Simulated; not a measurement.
Consider these faces of trigonal Se, relaxed from ideal cuts in 1x1 cells: (10-10), (10-11), (10-12).

Level of theory: PBE with D3(BJ) dispersion (plane waves to 420 eV, PAW).

Task: Rank these by surface energy (lowest first), as PBE with D3(BJ) dispersion gives it.

Result: (10-10) (0.25 J/m²), (10-12) (0.45 J/m²), (10-11) (0.58 J/m²)
